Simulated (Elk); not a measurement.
A self-consistent single point of ZnSe (R3m, 2 atoms in the cell) with Elk.

Computed with LDA (PW92), all-electron FP-LAPW, Elk's shipped species files, default APW+lo basis (Elk 10.2.4).

The change in words: lattice scaled by 0.98; ngridk: 4 4 4 → 16 16 16. Reference geometry:
```
CELL_PARAMETERS angstrom
      0.00000     2.82083     2.82083
      2.82083     0.00000     2.82083
      2.82083     2.82083     0.00000
ATOMIC_POSITIONS crystal
  Zn 0.00512 0.00512 0.00512
  Se 0.25000 0.25000 0.25000
```

Reference input (self-consistent single point, DFT, LDA (PW92), all-electron FP-LAPW, Elk's shipped species files, default APW+lo basis): swidth = 0.000367493 Ha; ngridk = 4 4 4; rmtscf = 0.88; maxscl = 100. This run's input differs from it in these lines:

```diff
@@ -13,3 +13,3 @@
 scale
-  7.538588
+  7.387814904
 
@@ -33,3 +33,3 @@
 ngridk
-  4 4 4
+  16 16 16
```

Log, with long lists cut:

```
│ Self-consistent loop started │
│ Loop number : 1 │
 total energy                :     -4222.74581295
│ Loop number : 2 │
 total energy                :     -4222.82404314
RMS change in Kohn-Sham potential (target) :   0.1358667436     (  0.1000000000E-05)
Absolute change in total energy (target)   :   0.7823018303E-01 (  0.1000000000E-03)
│ Loop number : 3 │
 total energy                :     -4222.80640184
RMS change in Kohn-Sham potential (target) :   0.1224439255     (  0.1000000000E-05)
Absolute change in total energy (target)   :   0.1916249735E-02 (  0.1000000000E-03)
│ Loop number : 4 │
   [... lines left out ...]
Absolute change in total energy (target)   :   0.4327153065E-03 (  0.1000000000E-03)
│ Loop number : 14 │
 total energy                :     -4220.56554367
RMS change in Kohn-Sham potential (target) :   0.2551286754E-06 (  0.1000000000E-05)
Absolute change in total energy (target)   :   0.1703203379E-03 (  0.1000000000E-03)
│ Loop number : 15 │
 total energy                :     -4220.56555238
RMS change in Kohn-Sham potential (target) :   0.1269589307E-06 (  0.1000000000E-05)
Absolute change in total energy (target)   :   0.3386834214E-04 (  0.1000000000E-03)
Convergence targets achieved

│ Loop number : 16 │

Energies :
 Fermi                       :     0.160825194874
 total energy                :     -4220.56556026

Density of states at Fermi energy :   0.2721111758E-06
 (states/Hartree/unit cell)

Estimated indirect band gap :   0.4792920977E-01
 from k-point      1 to k-point      1
Estimated direct band gap   :   0.4792920977E-01
 at k-point      1

Charges :
 core                        :    30.00000000
 valence                     :    34.00000000
 interstitial                :    3.891924326
 muffin-tins (core leakage)
  species :    1 (Zn)
   atom    1                 :    28.40706272     (  0.4667920002E-03)
  species :    2 (Se)
   atom    1                 :    31.70101296     (  0.3950481353E-03)
 total in muffin-tins        :    60.10807567
 total calculated charge     :    63.98548292
 total charge                :    64.00000000
 error                       :   0.1451707833E-01

│ Self-consistent loop stopped │
```

The run converged in 16 iterations. The count includes the last loop, which Elk runs after its targets are met. Against the reference run the free energy falls by 42.0 meV/atom and the gap on the mesh goes from 1.030 to 1.304 eV.

The starting cell has typed, rounded lattice constants, without a prior relaxation at this level. Its lattice was rescaled by up to half a per cent. One atom was moved a little off its site on purpose. For this run, on top of that: lattice scaled by 0.98. Values depend on the basis (sphere radii, cutoffs, local orbitals), which need not be converged.

Cost on one core of a shared machine: roughly 5 min.
